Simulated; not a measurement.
Spacing of the highest filled and lowest empty level at the zone centre in eight small model glasses of hand-chosen composition and density, fast-quenched (anions pushed apart in CHGNet runs), each at its PBE geometry, by PBE and by HSE06 (plane waves, PAW). The cells are the first eight to finish that balance their formal charges, show no moments and no lower geometry on charging where those were tested, and have a gap at both levels; defect levels can set the spacings, and exact exchange is cut at the cells' faces.

```tsv
cell	quench by	pressure (GPa)	levels at the gap	PBE (eV)	experiment, tabulated (eV)
Al28O45Y2	CHGNet	0.0	localised at the filled edge	3.27	-
Hf18O39In2	CHGNet	-3.8	localised at the filled edge	3.15	-
Si30N45P3	CHGNet	-1.9	localised at both edges	0.66	-
Si30N41Ga	CHGNet	3.3	localised at both edges	1.83	-
Zr20O41Cu2	CHGNet	0.4	localised at the filled edge	2.31	-
Al48O72	CHGNet	0.0	localised at the filled edge	3.34	-
Ga24O41P2	CHGNet	-1.7	localised at the filled edge	1.51	-
Si24O50Sn	CHGNet	-0.1	localised at the filled edge	2.83	-
```

Problem. What does HSE06 give, and how does it move these values against PBE?

Solution. Al28O45Y2 4.98, Hf18O39In2 4.74, Si30N45P3 1.57, Si30N41Ga 3.08, Zr20O41Cu2 3.57, Al48O72 5.02, Ga24O41P2 3.18, Si24O50Sn 4.57 eV. It raises them by +0.92 to +1.74 eV, +1.48 eV on average. A straight line through the eight gives HSE06 = 1.24 × PBE +0.92 eV, with a scatter of 0.18 eV.
